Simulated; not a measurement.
By PBEsol, the system below comes out a metal.

Consider the following.

```
CELL_PARAMETERS angstrom
      2.72514     0.00000     0.00000
      0.00000     2.72514     0.00000
      1.36257    -1.36257     1.92697
ATOMIC_POSITIONS crystal
  Ir 0.00000 0.00000 0.00000
```

Space group of this cell: Fm-3m, fcc (Cu type). The cell is taken as given; by PBEsol its mean pressure is -6.8 GPa.

Level of theory: PBEsol (plane waves, PAW).

The current runs along the normal of the first two printed vectors; no spin-orbit coupling. Scaled by the factor s: both lengths across the current (ions clamped). Meshes 30×30×30 and 34×34 across the current in all rows.

| s | mean pressure (GPa) | ballistic conductance per area (both spins) (× 10¹⁵ S/m²) |
|---|---|---|
| 0.98 | 9.1 | 2.10 |
| 1.00 | -6.8 | 2.02 |
| 1.02 | -19.3 | ? |

Task: Take the slope of the ballistic conductance per area (both spins) against ln s from the two given rows, extrapolate to s = 1.02, and say what the run there gives.

Result: Slope = (2.10 − 2.02) / ln 0.98 = -3.96 × 10¹⁵ S/m². The line gives 2.02 + (-3.96) × ln 1.02 = 1.94 × 10¹⁵ S/m². The run gives 1.95 × 10¹⁵ S/m², which agrees with the line to about the rounding of the printed values.
